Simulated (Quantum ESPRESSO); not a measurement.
Output of a Quantum ESPRESSO run (abridged):

```
     Message from routine setup:
     using ibrav=0 with symmetry is DISCOURAGED, use correct ibrav instead
     G-vector sticks info
     --------------------
     sticks:   dense  smooth     PW     G-vecs:    dense   smooth      PW
     Sum         859     685    199               182301   130229   20437

     bravais-lattice index     =            0
     lattice parameter (alat)  =       7.9451  a.u.
     unit-cell volume          =    3821.5758 (a.u.)^3
     number of atoms/cell      =           15
     number of atomic types    =            2
     number of electrons       =       144.00
     number of Kohn-Sham states=           86
     kinetic-energy cutoff     =      40.0000  Ry
     charge density cutoff     =     200.0000  Ry
     scf convergence threshold =      1.0E-10
     mixing beta               =       0.2000
     number of iterations used =            8  plain     mixing
     Exchange-correlation= SLA  PW   PBE  PBE
                           (   1   4   3   4   0   0   0)

     crystal axes: (cart. coord. in units of alat)
               a(1) = (   1.000000   0.000000   0.000000 )
               a(2) = (  -0.500000   0.866025   0.000000 )
               a(3) = (   0.000000   0.000000   8.798622 )

     reciprocal axes: (cart. coord. in units 2 pi/alat)
               b(1) = (  1.000000  0.577350 -0.000000 )
               b(2) = (  0.000000  1.154701  0.000000 )
               b(3) = (  0.000000 -0.000000  0.113654 )

     ./bi_pbe_v1.uspp.F.UPF
     Pseudo is Ultrasoft + core correction, Zval = 15.0
     Using radial grid of  899 points,  6 beta functions with:
     Q(r) pseudized with  6 coefficients,  rinner =    1.000   1.000   1.000
                                                       1.000   1.000

     ./se_pbe_v1.uspp.F.UPF
     Pseudo is Ultrasoft + core correction, Zval =  6.0
     Using radial grid of  877 points,  6 beta functions with:
   [... lines left out ...]
        11        Se     tau(  11) = (   0.0000000   0.0000000   1.1892393  )
        12        Se     tau(  12) = (   0.5000000   0.2886751   7.6093827  )
        13        Se     tau(  13) = (  -0.0000000   0.5773503   4.3993110  )
        14        Se     tau(  14) = (   0.5000000   0.2886751   3.5620605  )
        15        Se     tau(  15) = (  -0.0000000   0.5773503   2.8637403  )

     number of k points=     5  Marzari-Vanderbilt smearing, width (Ry)=  0.0100
                       cart. coord. in units 2pi/alat
        k(    1) = (   0.0000000   0.0000000   0.0000000), wk =   0.0800000
        k(    2) = (   0.0000000   0.2309401   0.0000000), wk =   0.4800000
        k(    3) = (   0.0000000   0.4618802   0.0000000), wk =   0.4800000
        k(    4) = (   0.2000000   0.3464102   0.0000000), wk =   0.4800000
        k(    5) = (   0.2000000   0.5773503   0.0000000), wk =   0.4800000

     Dense  grid:   182301 G-vectors     FFT dimensions: (  36,  36, 320)

     Smooth grid:   130229 G-vectors     FFT dimensions: (  36,  36, 288)

     Initial potential from superposition of free atoms

     starting charge     137.9991, renormalised to     144.0000

     negative rho (up, down):  2.741E-01 0.000E+00
     Self-consistent Calculation

     iteration #  1     ecut=    40.00 Ry     beta= 0.20
     Davidson diagonalization with overlap
     ethr =  1.00E-02,  avg # of iterations =  2.2

     negative rho (up, down):  2.665E-01 0.000E+00

     total energy              =   -1504.69757623 Ry
     estimated scf accuracy    <       2.82888708 Ry

     iteration #  2     ecut=    40.00 Ry     beta= 0.20
     Davidson diagonalization with overlap
     ethr =  1.96E-03,  avg # of iterations =  1.8

     negative rho (up, down):  2.590E-01 0.000E+00

     WARNING: integrated charge=   144.00004298, expected=   144.00000000

     total energy              =   -1504.30946304 Ry
     estimated scf accuracy    <       0.96110944 Ry

     iteration #  3     ecut=    40.00 Ry     beta= 0.20
     Davidson diagonalization with overlap
     ethr =  6.67E-04,  avg # of iterations =  2.4

     negative rho (up, down):  2.598E-01 0.000E+00

     WARNING: integrated charge=   144.00129110, expected=   144.00000000

     total energy              =   -1504.48568687 Ry
     estimated scf accuracy    <       0.12717945 Ry

   [... 15 blocks of this kind left out ...]

     iteration # 19     ecut=    40.00 Ry     beta= 0.20
     Davidson diagonalization with overlap
     ethr =  4.41E-13,  avg # of iterations =  4.6

     negative rho (up, down):  2.624E-01 0.000E+00

     WARNING: integrated charge=   144.00117714, expected=   144.00000000

     total energy              =   -1504.48530231 Ry
     estimated scf accuracy    <          2.9E-10 Ry

     iteration # 20     ecut=    40.00 Ry     beta= 0.20
     Davidson diagonalization with overlap
     ethr =  2.05E-13,  avg # of iterations =  2.6

     negative rho (up, down):  2.624E-01 0.000E+00
     End of self-consistent calculation

          k = 0.0000 0.0000 0.0000 ( 16107 PWs)   bands (ev):

   -18.5727 -18.5727 -18.5717 -18.5717 -18.5708 -18.5708 -18.5708 -18.5708
   -18.5693 -18.5681 -18.5680 -18.5673 -18.5626 -18.5626 -18.5625 -18.5625
   -18.5585 -18.5584 -18.5574 -18.5574 -18.5557 -18.5557 -18.5557 -18.5557
   -18.5553 -18.5553 -18.5471 -18.5471 -18.5470 -18.5470  -9.5260  -9.4877
    -9.4635  -9.0759  -9.0002  -8.9518  -7.9861  -7.9184  -7.8742  -5.2327
    -5.1378  -5.0573  -4.1646  -4.0811  -4.0205   2.1700   2.3059   2.4745
     2.7212   2.7212   2.7506   2.7506   2.7515   2.7688   2.7688   2.9054
     2.9054   2.9604   2.9639   2.9639   2.9949   2.9949   3.3194   3.3194
     3.3645   3.3645   3.3870   3.3870   3.4486   3.4579   4.0802   4.2353
     4.7765   4.8711   4.9770   6.0219   6.0219   6.0903   6.0903   6.1462
     6.1462   6.5306   6.5569   6.5824   6.9843   6.9843

          k = 0.0000 0.2309 0.0000 ( 16260 PWs)   bands (ev):

   -18.5767 -18.5749 -18.5746 -18.5746 -18.5661 -18.5661 -18.5655 -18.5652
   -18.5644 -18.5636 -18.5636 -18.5634 -18.5634 -18.5632 -18.5615 -18.5604
   -18.5604 -18.5591 -18.5589 -18.5570 -18.5570 -18.5557 -18.5551 -18.5550
   -18.5537 -18.5537 -18.5512 -18.5512 -18.5478 -18.5478  -9.1936  -9.1561
    -9.1329  -8.7730  -8.6995  -8.6538  -7.8350  -7.7747  -7.7381  -5.3477
    -5.2833  -5.2347  -4.6266  -4.5778  -4.5483   0.9032   0.9828   1.0559
     1.5470   1.7427   1.7981   1.8723   1.9609   2.0332   2.0755   2.1046
     2.1781   2.4786   2.5428   2.5658   2.6256   2.8771   3.1597   3.3257
     3.3480   3.3941   3.4155   3.4591   3.5123   3.8962   3.9636   4.0972
     5.4950   5.6309   5.7921   6.3109   6.4402   6.5029   6.5239   6.5939
     6.7023   6.9283   6.9656   7.0171   7.4586   7.5467

   [... 3 blocks of this kind left out ...]

     the Fermi energy is     4.5881 ev

     WARNING: integrated charge=   144.00117701, expected=   144.00000000

!    total energy              =   -1504.48530231 Ry
     estimated scf accuracy    <          5.4E-11 Ry
     smearing contrib. (-TS)   =       0.00000965 Ry
     internal energy E=F+TS    =   -1504.48531196 Ry

   [... lines left out ...]
     atom    4 type  1   force =     0.00000000   -0.00000000   -0.00321507
     atom    5 type  1   force =    -0.00000000    0.00000000   -0.00097069
     atom    6 type  1   force =     0.00000000   -0.00000000   -0.00006175
     atom    7 type  2   force =     0.00000000    0.00000000   -0.00106549
     atom    8 type  2   force =     0.00000000    0.00000000    0.00302635
     atom    9 type  2   force =     0.00000000   -0.00000000   -0.00358968
     atom   10 type  2   force =     0.00000000    0.00000000    0.00106549
     atom   11 type  2   force =     0.00000000   -0.00000000    0.00473628
     atom   12 type  2   force =     0.00000000    0.00000000   -0.00473628
     atom   13 type  2   force =     0.00000000    0.00000000    0.00000000
     atom   14 type  2   force =     0.00000000    0.00000000    0.00358968
     atom   15 type  2   force =     0.00000000    0.00000000   -0.00302635

     Total force =     0.010667     Total SCF correction =     0.000015

     negative rho (up, down):  2.624E-01 0.000E+00
          total   stress  (Ry/bohr**3)                   (kbar)     P=       -6.50
  -0.00004763   0.00000000  -0.00000000           -7.01        0.00       -0.00
   0.00000000  -0.00004763  -0.00000000            0.00       -7.01       -0.00
   0.00000000   0.00000000  -0.00003725            0.00        0.00       -5.48

   JOB DONE.
```

Reconstruct the input of this run.

Other spellings and defaults could give the same log, and not every line can be read from it. The input that was run (DFT, PBE, plane waves, GBRV 1.5 ultrasoft (PBE) pseudopotentials):

```fortran
&control
    calculation = 'scf',
    prefix = 'pwscf',
    outdir = './tmp',
    pseudo_dir = './',
    tprnfor = .true.,
    tstress = .true.,
/
&system
    ibrav = 0,
    nat = 15,
    ntyp = 2,
    ecutwfc = 40,
    ecutrho = 200,
    occupations = 'smearing',
    smearing = 'cold',
    degauss = 0.0099958,
/
&electrons
    conv_thr = 1.0d-10,
    mixing_beta = 0.2,
/
ATOMIC_SPECIES
Bi   208.9804  bi_pbe_v1.uspp.F.UPF
Se    78.9710  se_pbe_v1.uspp.F.UPF
CELL_PARAMETERS angstrom
   4.2043629049     0.0000000000     0.0000000000
  -2.1021814524     3.6410850824     0.0000000000
   0.0000000000     0.0000000000    36.9926000000
ATOMIC_POSITIONS crystal
Bi    0.6666666667    0.3333333333    0.5526740000
Bi    0.6666666667    0.3333333333    0.7170080000
Bi    0.3333333333    0.6666666667    0.8223560000
Bi    0.3333333333    0.6666666667    0.1776440000
Bi    0.0000000000    0.0000000000    0.2829920000
Bi    0.0000000000    0.0000000000    0.4473260000
Se    0.0000000000    0.0000000000    0.7696810000
Se    0.3333333333    0.6666666667    0.6745240000
Se    0.0000000000    0.0000000000    0.5951570000
Se    0.6666666667    0.3333333333    0.2303190000
Se    0.0000000000    0.0000000000    0.1351620000
Se    0.6666666667    0.3333333333    0.8648380000
Se    0.3333333333    0.6666666667    0.5000000000
Se    0.6666666667    0.3333333333    0.4048430000
Se    0.3333333333    0.6666666667    0.3254760000
K_POINTS automatic
5 5 1  0 0 0
```

The starting cell comes from a database of computed structures (which also holds hypothetical and non-ambient phases and stackings), without a prior relaxation at this level. The slab is cut from that crystal, and its faces are unrelaxed. Its lattice was rescaled in the plane by a random factor within 2.5 % of one. Spin polarisation and spin–orbit coupling are off. The latter inverts the bands of Bi2Se3 near the gap and is needed for its topological surface states, so the bands printed here lack both.
